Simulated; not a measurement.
**KF: response to strain**

The reference is KF in the rock salt structure (space group Fm-3m, No. 225; a = 5.421 Å).

Strains are applied to the cell and any free atomic positions relax.

Computed with plane-wave PAW DFT at the PBE level (unnamed code 420 eV), no SOC.

| isotropic strain (%) | band gap (eV) |
|---|---|
| -2.5 | 6.36 |
| -2 | 6.28 |
| -1 | 6.11 |
| -0.5 | 6.04 |
| 0 | 5.96 |
| 0.5 | 5.89 |
| 1.5 | ? |
| 2.5 | 5.61 |
| 3 | 5.54 |

Fit E_g = E₀ + Dε (ε in %) to the rows shown and predict the withheld row.

Least squares on the printed values gives E₀ = 5.97 eV, D = -148 meV per % of strain (largest residual 0.02 eV); this predicts 5.75 eV, and the run gives 5.74 eV, in agreement.

Gaps are read on the SCF mesh and a high-symmetry path. Whether these cells are dynamically stable was not tested.
